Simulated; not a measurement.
Start of a relaxation of Ir-slab on TaN(111), Ta-ended-slab (a run towards one local minimum of the spacing) (layers strained to one cell):

```xyz
37
Lattice="5.2203 0.0000 0.0000 -2.6102 4.5209 0.0000 0.0000 0.0000 34.9230" Properties=species:S:1:pos:R:3 pbc="T T T"
Ta     0.8700     1.5070     9.0000
Ta     0.8701     4.5209     9.0000
Ta    -1.7401     3.0140     9.0000
N     -0.8701     4.5209    10.2702
N      1.7401     3.0140    10.2702
N     -0.8700     1.5070    10.2702
Ta     0.0000     0.0000    11.5403
Ta     0.0000     3.0140    11.5403
Ta     2.6102     1.5070    11.5403
N      0.8700     1.5070    12.8105
N      0.8701     4.5209    12.8105
N     -1.7401     3.0140    12.8105
Ta    -0.8701     4.5209    14.0807
Ta     1.7401     3.0140    14.0807
Ta    -0.8700     1.5070    14.0807
N      0.0000     0.0000    15.3508
N      0.0000     3.0140    15.3508
N      2.6102     1.5070    15.3508
Ta     0.8700     1.5070    16.6210
Ta     0.8701     4.5209    16.6210
Ta    -1.7401     3.0140    16.6210
Ir     0.0000     1.5070    19.2720
Ir    -1.3051     3.7675    19.2720
Ir     2.6102     1.5070    19.2720
Ir     1.3051     3.7675    19.2720
Ir     0.0000     3.0140    21.4890
Ir     1.3051     0.7535    21.4890
Ir     2.6102     3.0140    21.4890
Ir     3.9153     0.7535    21.4890
Ir     1.3051     2.2605    23.7061
Ir     2.6102     0.0000    23.7061
Ir     3.9152     2.2605    23.7061
Ir     5.2203     0.0000    23.7061
Ir     0.0000     1.5070    25.9231
Ir    -1.3051     3.7675    25.9231
Ir     2.6102     1.5070    25.9231
Ir     1.3051     3.7675    25.9231
```

Computed with PBE+D3(BJ) (plane waves to 420 eV, PAW). Spin–orbit coupling is left out; the runs are not spin-polarised. Its k-point mesh 7×7×1, Fermi–Dirac width 0.05 eV. A dipole correction is on.

Held fixed: the whole cell; x and y of atoms 30, 31, 32, 33, 34, 35, 36, 37 are held; free forces relaxed under 0.02 eV/Å.

Problem. What does it relax into, and how much energy is released?

Solution. The energy falls by 2.109 eV, and the end has space group P3, which the start had and the run cannot lower; the largest move of an atom within the cell is 0.304 Å (Ir24).

```xyz
37
Lattice="5.2203 0.0000 0.0000 -2.6102 4.5209 0.0000 0.0000 0.0000 34.9230" Properties=species:S:1:pos:R:3 pbc="T T T"
Ta     0.8759     1.4904     8.9609
Ta     0.8815     4.5343     8.9609
Ta    -1.7574     3.0172     8.9609
N     -0.8473     4.4467    10.2324
N      1.6645     3.0314    10.2324
N     -0.8172     1.5638    10.2324
Ta     0.0000     0.0000    11.5325
Ta     0.0000     3.0140    11.7286
Ta     2.6102     1.5070    11.4153
N      0.9712     1.4254    12.8290
N      0.8902     4.6494    12.8290
N     -1.8614     2.9672    12.8290
Ta    -0.8433     4.4273    14.1406
Ta     1.6457     3.0376    14.1406
Ta    -0.8023     1.5769    14.1406
N      0.0000     0.0000    15.4890
N      0.0000     3.0140    15.6040
N      2.6102     1.5070    15.3566
Ta     0.9202     1.5005    16.8074
Ta     0.8506     4.5676    16.8074
Ta    -1.7708     2.9738    16.8074
Ir    -0.0460     1.5107    19.1444
Ir    -1.2789     3.8054    19.1444
Ir     2.6102     1.5070    18.9679
Ir     1.3248     3.7257    19.1444
Ir     0.0000     3.0140    21.4282
Ir     1.2970     0.7736    21.4265
Ir     2.6316     3.0109    21.4265
Ir     3.9019     0.7365    21.4265
Ir     1.3051     2.2605    23.6893
Ir     2.6102     0.0000    23.6893
Ir     3.9152     2.2605    23.6893
Ir     5.2203     0.0000    23.6670
Ir     0.0000     1.5070    25.9215
Ir    -1.3051     3.7674    25.9215
Ir     2.6102     1.5070    25.9364
Ir     1.3051     3.7674    25.9215
```
